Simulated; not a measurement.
Input for SrHfO3/KTaO3 cubic perovskite (001) superlattice Hf4K3Sr5Ta4O24 on SrHfO3, with like interfaces (SrHfO3 held in this type, which need not be the stable form; untilted and non-polar, as the cell's symmetry holds it, where a distortion can lie lower):

Input:
```yaml
crystal:
  lattice:
    - [4.150377411, 0.0, 0.0]
    - [0.0, 4.150377411, 0.0]
    - [0.0, 0.0, 32.546878704]
  atoms:
    - { symbol: Sr, position: [0.0, 0.0, 0.0] }
    - { symbol: O, position: [0.5, 0.5, 0.0] }
    - { symbol: Hf, position: [0.5, 0.5, 0.06376] }
    - { symbol: O, position: [0.5, 0.0, 0.06376] }
    - { symbol: O, position: [0.0, 0.5, 0.06376] }
    - { symbol: Sr, position: [0.0, 0.0, 0.12752] }
    - { symbol: O, position: [0.5, 0.5, 0.12752] }
    - { symbol: Hf, position: [0.5, 0.5, 0.19128] }
    - { symbol: O, position: [0.5, 0.0, 0.19128] }
    - { symbol: O, position: [0.0, 0.5, 0.19128] }
    - { symbol: Sr, position: [0.0, 0.0, 0.25504] }
    - { symbol: O, position: [0.5, 0.5, 0.25504] }
    - { symbol: Hf, position: [0.5, 0.5, 0.3188] }
    - { symbol: O, position: [0.5, 0.0, 0.3188] }
    - { symbol: O, position: [0.0, 0.5, 0.3188] }
    - { symbol: Sr, position: [0.0, 0.0, 0.3825599] }
    - { symbol: O, position: [0.5, 0.5, 0.3825599] }
    - { symbol: Hf, position: [0.5, 0.5, 0.4463199] }
    - { symbol: O, position: [0.5, 0.0, 0.4463199] }
    - { symbol: O, position: [0.0, 0.5, 0.4463199] }
    - { symbol: Sr, position: [0.0, 0.0, 0.5100799] }
    - { symbol: O, position: [0.5, 0.5, 0.5100799] }
    - { symbol: Ta, position: [0.5, 0.5, 0.5723999] }
    - { symbol: O, position: [0.5, 0.0, 0.5723999] }
    - { symbol: O, position: [0.0, 0.5, 0.5723999] }
    - { symbol: K, position: [0.0, 0.0, 0.6332799] }
    - { symbol: O, position: [0.5, 0.5, 0.6332799] }
    - { symbol: Ta, position: [0.5, 0.5, 0.69416] }
    - { symbol: O, position: [0.5, 0.0, 0.69416] }
    - { symbol: O, position: [0.0, 0.5, 0.69416] }
    - { symbol: K, position: [0.0, 0.0, 0.75504] }
    - { symbol: O, position: [0.5, 0.5, 0.75504] }
    - { symbol: Ta, position: [0.5, 0.5, 0.81592] }
    - { symbol: O, position: [0.5, 0.0, 0.81592] }
    - { symbol: O, position: [0.0, 0.5, 0.81592] }
    - { symbol: K, position: [0.0, 0.0, 0.8768] }
    - { symbol: O, position: [0.5, 0.5, 0.8768] }
    - { symbol: Ta, position: [0.5, 0.5, 0.93768] }
    - { symbol: O, position: [0.5, 0.0, 0.93768] }
    - { symbol: O, position: [0.0, 0.5, 0.93768] }
basis:
  ecutwfc: 420
  ecutrho_ratio: 4
  xc_grid: 2
kpoints:
  mp_grid: { grid: [9, 9, 1] }
hamiltonian:
  xc: pbe
  dispersion: none
  pseudopotentials: { kind: paw }
scf:
  n_extra_bands: 48
  occupations: { method: fermi_dirac, width: 0.05 }
output:
  forces: true
  stress: true
  eigenstates:
    kpoints:
      - [0, 0, 0]
      - [0, 0, 0.5]
      - [0.5, 0.5, 0]
      - [0.5, 0, 0]
      - [0, 0.5, 0]
    e_range: [-4.0, 6.0]
    localisation: true
relax:
  f_tol: 0.02
  max_steps: 60
  cell: { fix: [a, b, angles], stress_tol: 0.08 }
```

Computed with PBE (plane waves to 420 eV, PAW). No spin–orbit coupling; the runs are not spin-polarised. Its k-point mesh 9×9×1, Fermi–Dirac width 0.05 eV.

Task: What does the end of the output print (band table and long remarks left out, numbers rounded to eight decimals)?

Result: 
```
SCF converged after 7 iterations
Free energy (F): -138628.241266 eV
Harris-Foulkes:  -138628.241266 eV  (|F-HF|=2.91e-10)
Internal energy: -138628.214202 eV  (E = F + TS)
E sigma→0 (E₀):  -138628.227734 eV
Entropy (-TS):   -0.027064 eV (-0.677 meV/atom)
Fermi energy:    12.252144 eV
--- Per-component energies (eV) ---
  E_band       = -1750.508616
  E_kinetic    = 9318.849191
  E_local      = -60802.750251  (includes V_loc(G=0)·N_el)
  E_nonlocal   = -2720.834836
  E_hartree    = 26904.150652
  E_xc         = -5121.244861
  E_vxc        = -5450.560172  (∫ρ·V_xc dr)
  E_paw        = -80907.605759  (= ΣΔE_a)
  E_vpaw       = 4096.424030  (= ΣTr[D̂ρ^β])
  E_aug_tail   = 0.060335  (compensation charges beyond the density's cutoff)
  E_ewald      = -25298.838674
  E_smearing   = -0.027064  (= −TS)
  E_closure    = 0.000000  (closes the sum)
  Σ components = -138628.241266   (vs F -138628.241266, Δ=0.00e0)
--- Forces (eV/Å), atoms counted from 1 ---
  atom   1  Sr     0.00000000     0.00000000    -0.00173820
  atom   2  O     0.00000000     0.00000000    -0.00913825
  atom   3  Hf     0.00000000     0.00000000     0.01756210
  atom   4  O      0.00000000     0.00000000     0.00039041
  atom   5  O      0.00000000     0.00000000     0.00039041
  atom   6  Sr     0.00000000     0.00000000     0.00009418
  atom   7  O      0.00000000     0.00000000    -0.00849718
  atom   8  Hf     0.00000000     0.00000000     0.00278718
  atom   9  O      0.00000000     0.00000000    -0.00008188
  atom  10  O      0.00000000     0.00000000    -0.00008188
  atom  11  Sr     0.00000000    0.00000000     0.00000000
  atom  12  O      0.00000000     0.00000000     0.00000000
  atom  13  Hf    0.00000000     0.00000000    -0.00278718
  atom  14  O      0.00000000     0.00000000     0.00008188
  atom  15  O      0.00000000     0.00000000     0.00008188
  atom  16  Sr     0.00000000     0.00000000    -0.00009418
  atom  17  O      0.00000000     0.00000000     0.00849718
  atom  18  Hf     0.00000000     0.00000000    -0.01756210
  atom  19  O      0.00000000     0.00000000    -0.00039041
  atom  20  O      0.00000000     0.00000000    -0.00039041
  atom  21  Sr     0.00000000     0.00000000     0.00173820
  atom  22  O     0.00000000     0.00000000     0.00913825
  atom  23  Ta     0.00000000     0.00000000     0.00441295
  atom  24  O      0.00000000     0.00000000     0.00076826
  atom  25  O      0.00000000     0.00000000     0.00076826
  atom  26  K      0.00000000     0.00000000     0.00011823
  atom  27  O      0.00000000     0.00000000    -0.00339242
  atom  28  Ta    0.00000000     0.00000000    -0.00145625
  atom  29  O      0.00000000     0.00000000    -0.00242653
  atom  30  O     0.00000000     0.00000000    -0.00242653
  atom  31  K      0.00000000     0.00000000     0.00000000
  atom  32  O      0.00000000     0.00000000     0.00000000
  atom  33  Ta    0.00000000     0.00000000     0.00145625
  atom  34  O      0.00000000     0.00000000     0.00242653
  atom  35  O     0.00000000     0.00000000     0.00242653
  atom  36  K      0.00000000     0.00000000    -0.00011823
  atom  37  O      0.00000000     0.00000000     0.00339242
  atom  38  Ta     0.00000000     0.00000000    -0.00441295
  atom  39  O      0.00000000     0.00000000    -0.00076826
  atom  40  O      0.00000000     0.00000000    -0.00076826
  max |Σ_I F_I| component: 3.12e-17 eV/Å
--- Stress (GPa, compression-positive) ---
       -5.305823       0.000000       0.000000
        0.000000      -5.305823       0.000000
        0.000000       0.000000       0.014343
  P = ⅓ Tr σ = -3.5324 GPa (-35.324 kbar)
--- Relaxed structure (7 steps of the walk, 7 accepted, 1 SCFs on fresh bases) ---
  F+E_penalty+E_count = -138628.24126630 eV   max|allowed force component| = 1.756e-2 eV/Å   (the final SCF, on the basis selected at the relaxed cell)
  cell:  # Å, volume = 561.1155 Å³
    - [4.15037741, 0.0, 0.0]
    - [0.0, 4.15037741, 0.0]
    - [0.0, 0.0, 32.57444888]
  atoms:
    - { symbol: Sr, position: [0.0, 0.0, -0.00082397] }
    - { symbol: O, position: [0.5, 0.5, 0.00011399] }
    - { symbol: Hf, position: [0.5, 0.5, 0.06421699] }
    - { symbol: O, position: [0.5, 0.0, 0.06408171] }
    - { symbol: O, position: [0.0, 0.5, 0.06408171] }
    - { symbol: Sr, position: [0.0, 0.0, 0.12736156] }
    - { symbol: O, position: [0.5, 0.5, 0.12763252] }
    - { symbol: Hf, position: [0.5, 0.5, 0.19137410] }
    - { symbol: O, position: [0.5, 0.0, 0.19134433] }
    - { symbol: O, position: [0.0, 0.5, 0.19134433] }
    - { symbol: Sr, position: [0.0, 0.0, 0.25503997] }
    - { symbol: O, position: [0.5, 0.5, 0.25503997] }
    - { symbol: Hf, position: [0.5, 0.5, 0.31870584] }
    - { symbol: O, position: [0.5, 0.0, 0.31873561] }
    - { symbol: O, position: [0.0, 0.5, 0.31873561] }
    - { symbol: Sr, position: [0.0, 0.0, 0.38271838] }
    - { symbol: O, position: [0.5, 0.5, 0.38244742] }
    - { symbol: Hf, position: [0.5, 0.5, 0.44586295] }
    - { symbol: O, position: [0.5, 0.0, 0.44599823] }
    - { symbol: O, position: [0.0, 0.5, 0.44599823] }
    - { symbol: Sr, position: [0.0, 0.0, 0.51090391] }
    - { symbol: O, position: [0.5, 0.5, 0.50996595] }
    - { symbol: Ta, position: [0.5, 0.5, 0.57162280] }
    - { symbol: O, position: [0.5, 0.0, 0.56746918] }
    - { symbol: O, position: [0.0, 0.5, 0.56746918] }
    - { symbol: K, position: [0.0, 0.0, 0.63432282] }
    - { symbol: O, position: [0.5, 0.5, 0.63099834] }
    - { symbol: Ta, position: [0.5, 0.5, 0.69438292] }
    - { symbol: O, position: [0.5, 0.0, 0.69333336] }
    - { symbol: O, position: [0.0, 0.5, 0.69333336] }
    - { symbol: K, position: [0.0, 0.0, 0.75503997] }
    - { symbol: O, position: [0.5, 0.5, 0.75503997] }
    - { symbol: Ta, position: [0.5, 0.5, 0.81569702] }
    - { symbol: O, position: [0.5, 0.0, 0.81674658] }
    - { symbol: O, position: [0.0, 0.5, 0.81674658] }
    - { symbol: K, position: [0.0, 0.0, 0.87575712] }
    - { symbol: O, position: [0.5, 0.5, 0.87908160] }
    - { symbol: Ta, position: [0.5, 0.5, 0.93845714] }
    - { symbol: O, position: [0.5, 0.0, 0.94261076] }
    - { symbol: O, position: [0.0, 0.5, 0.94261076] }
```

Cost: around 15 core-minutes (rough).
